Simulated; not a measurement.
## 3 layers of CdI2, started at antiparallel, shifted by (1/3,2/3) (CdI2 octahedral (1T); facing atoms over hollows or bridges)

Calculation: PBE+D3(BJ) (plane waves to 420 eV, PAW). Spin–orbit coupling is left out; PBE gaps are too small against experiment; with elements this heavy it can move edges by tenths of an eV. Its k-point mesh 9×9×1, Fermi–Dirac width 0.01 eV. A dipole correction is on.

| Item | Result |
|---|---|
| gap between facing atomic planes | 3.37, 3.37 Å |
| step of the vacuum level across the stack (top less bottom) | -0.02 eV |
| PBE gap over the mesh and listed points off it | 2.27 eV, indirect (lowest direct gap 2.44 eV) |
| valence and conduction edges under the vacuum level of the lower face | 6.26 and 3.99 eV |

```
CELL_PARAMETERS angstrom
      4.24647     0.00000     0.00000
     -2.12323     3.67755     0.00000
      0.00000     0.00000    34.52000
ATOMIC_POSITIONS crystal
  I  0.66667 0.33333 0.25198
  Cd 0.00000 0.00000 0.30225
  I  0.33333 0.66667 0.35236
  I  0.66667 0.33333 0.44987
  Cd 0.33333 0.66667 0.49997
  I  0.00000 0.00000 0.55005
  I  0.66667 0.33333 0.64768
  Cd 0.00000 0.00000 0.69779
  I  0.33333 0.66667 0.74805
```
